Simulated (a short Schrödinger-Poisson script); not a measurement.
Structure: symmetric double-gate stack, ZrO2 on p-type Ge(111), at 300 K.

```csv
layer,material,thickness (nm),Na (cm⁻³)
1,ZrO2,7.9,-
2,Ge,2,2e17
3,ZrO2,7.9,-
```

The device is made up for the run: typed textbook-type constants, with dimensions and the other settings drawn at random. ZrO2: permittivity 25, conduction-band edge (eV) 1.4, gap (eV) 5.7, electron mass (mₑ) 0.3. Ge: permittivity 16, conduction-band edge (eV) 0, gap (eV) 0.664, Nv at 300 K (cm⁻³) 6e18.

Channel valleys (confinement mass, in-plane density-of-states mass, number): L1 1.59, 0.08, 1; L3 0.09, 0.34, 3. At the gates, both at one voltage, the conduction-band edge of layer 1 lies 1.68 eV − eVg above the Fermi level of the channel. Gaps are held at their typed values at every temperature. Mesh 0.03 nm at interfaces.

From a short Schrödinger-Poisson script (our own, NumPy): 1D Poisson equation in equilibrium, electrons quantum, Hartree (BenDaniel-Duke, 12 states a valley, the channel's in-plane mass for all, wave functions ending at the dielectric), parabolic valleys, classical holes, full ionisation, no traps, pinning or gate leakage.

The same stack at other levels of the model or other numerical settings:

```
run                                          sheet density of all electrons at Vg = 1 V (cm⁻²)  sheet density of all electrons at Vg = 0.4 V (cm⁻²)  capacitance of both gates at Vg = 1 V (μF/cm²)  gate voltage at 1e11 electrons/cm² (V)  rough cost against the base
-------------------------------------------  -------------------------------------------------  ---------------------------------------------------  ----------------------------------------------  --------------------------------------  ---------------------------
base                                                                                   1.23e13                                              1.10e12                                            3.46                                    0.29                      about 1
electrons treated as classical, Boltzmann                                              2.20e13                                              3.45e12                                            5.22                                    0.21                          0.1
electrons treated as classical, Fermi-Dirac                                            1.92e13                                              3.09e12                                               ?                                    0.21                          0.3
mesh six times as coarse                                                               1.24e13                                              1.11e12                                            3.46                                    0.29                          0.5
one subband a valley                                                                         ?                                              1.10e12                                               ?                                    0.29                          0.6
```

Q: Some entries are withheld; supply them.

A: 
- one subband a valley, capacitance of both gates at Vg = 1 V (μF/cm²): 2.59
- electrons treated as classical, Fermi-Dirac, capacitance of both gates at Vg = 1 V (μF/cm²): 4.53
- one subband a valley, sheet density of all electrons at Vg = 1 V (cm⁻²): 1.07e13

The classical rows ignore confinement, and Boltzmann statistics overrate the density once the band edge passes the Fermi level.

Only the L valleys are kept; under strong confinement the Δ valleys of Ge fill too.
